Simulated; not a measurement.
Starting structure for the (100) surface of rock-salt PbTe in its 1x1 cell (cut with top plane Pb + Te, bottom plane Pb + Te), outermost plane spacing 3.29 Å in the ideal cut.

```xyz
14
Lattice="4.6466 0.0000 0.0000 0.0000 4.6466 0.0000 0.0000 0.0000 36.0000" Properties=species:S:1:pos:R:3 pbc="T T T"
Pb     2.3233     2.3233     8.1432
Te     0.0000     0.0000     8.1432
Pb     0.0000     0.0000    11.4288
Te     2.3233     2.3233    11.4288
Pb     2.3233     2.3233    14.7144
Te     0.0000     0.0000    14.7144
Pb     0.0000     0.0000    18.0000
Te     2.3233     2.3233    18.0000
Pb     2.3233     2.3233    21.2856
Te     0.0000     0.0000    21.2856
Pb     0.0000     0.0000    24.5712
Te     2.3233     2.3233    24.5712
Pb     2.3233     2.3233    27.8568
Te     0.0000     0.0000    27.8568
```

Computed with PBE (plane waves to 420 eV, PAW).

Model: 14-atom slab, Pb7Te7, 19.7 Å thick at the start, 6x6x1 mesh, Fermi-Dirac 0.025 eV, dipole correction, all atoms relaxed; held to the start's symmetry, so lower structures may exist; no spin, no spin-orbit, no U.

**Question.** Which atoms move most when this structure relaxes, how far, and what energy is gained?

**Answer.** the energy falls by 0.15 eV. Moves over a fifth of the largest (Å, atoms counted from 1):

| atom | Δx | Δy | Δz |
|---|---|---|---|
| Pb1 | 0.00 | 0.00 | 0.19 |
| Pb13 | 0.00 | 0.00 | -0.19 |
| Pb3 | 0.00 | 0.00 | -0.15 |
| Pb11 | 0.00 | 0.00 | 0.15 |
| Pb5 | 0.00 | 0.00 | 0.05 |
| Pb9 | 0.00 | 0.00 | -0.05 |

Path of the relaxation:

| step | E − E_final (eV) |
|---|---|
| 1 | 0.151 |
| 2 | 0.013 |
| 3 | 0.001 |
| 4 | 0.001 |
| 5 | 0.000 |
